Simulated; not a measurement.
The parent structure is a 16-atom supercell of ZnS in the zinc blende structure (space group F-43m, No. 216; a = 5.443 Å) at its relaxed geometry.

(Cell as relaxed with PBE.)

Levels (PAW, earlier PAW set): PBE (420 eV, without spin-orbit coupling); r2SCAN (500 eV, no spin-orbit coupling).

Each level relaxes its own structure.

Now apply this change: one H atom is added in an open site, starting 2.36 Å from the nearest host atom, atoms relaxed at fixed cell, starting from a slightly rattled geometry.

| quantity | PBE | r2SCAN |
|---|---|---|
| largest displacement of a host atom from its site in the perfect cell | 0.01 Å | [?] |
| pressure | 0.6 GPa | [?] |

Task: Given the PBE results, estimate those of r2SCAN.

Result: 
- largest displacement of a host atom from its site in the perfect cell, r2SCAN: 0.02 Å
- pressure, r2SCAN: 0.8 GPa

The two differ in detail. Neither level is exact; r2SCAN is the comparison here, not a measurement.

ZnS itself is non-magnetic; the cell with H has an odd number of electrons and was run spin-polarised. In so small a cell the defect repeats every few ångströms: this is an ordered compound, not a dilute defect. The mesh was chosen for an insulator and is coarse for the gapless case.
